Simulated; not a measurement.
The parent structure is WSe2 (space group P6_3/mmc, No. 194; layered, stacked along the Cartesian z axis).

```yaml
crystal:
  lattice:
    - [3.27904, 0.00000, 0.00000]
    - [-1.63952, 2.83973, 0.00000]
    - [0.00000, 0.00000, 12.78623]
  atoms:
    - { symbol: W, position: [0.66667, 0.33333, 0.75000] }
    - { symbol: W, position: [0.33333, 0.66667, 0.25000] }
    - { symbol: Se, position: [0.66667, 0.33333, 0.38172] }
    - { symbol: Se, position: [0.33333, 0.66667, 0.88172] }
    - { symbol: Se, position: [0.33333, 0.66667, 0.61828] }
    - { symbol: Se, position: [0.66667, 0.33333, 0.11828] }
```

Cartesian axes are those of the cell as printed.

Method: PBE-D3(BJ), no SOC.

Strains are applied to the cell and any free atomic positions relax.

One change was made to it. Results:

| quantity | base | after |
|---|---|---|
| valence-band top at Γ (three highest levels, from the VBM) | 0.00, -0.96, -1.20 eV | 0.00, -0.97, -1.25 eV |
| smallest direct gap | 1.57 eV | 1.64 eV |
| pressure (mean of the normal stresses, compression positive) | 0.00 GPa | 1.05 GPa |

**Question.** What was done to the base?
(A) uniaxial strain ε_xx = −1.20 %
(B) uniaxial strain ε_xx = −0.60 %
(C) uniaxial strain ε_xx = −3.00 %

**Answer.** A, uniaxial strain ε_xx = −1.20 %. For comparison, the valence-band top at Γ in the other runs: uniaxial strain ε_xx = −3.00 % gives 0.00, -0.96, -1.08 eV; uniaxial strain ε_xx = −0.60 % gives 0.00, -0.96, -1.22 eV.

With W present, leaving out spin-orbit coupling can change the band edges. Semilocal Kohn–Sham gaps tend to fall short of experiment. Stability against distortions was not tested.
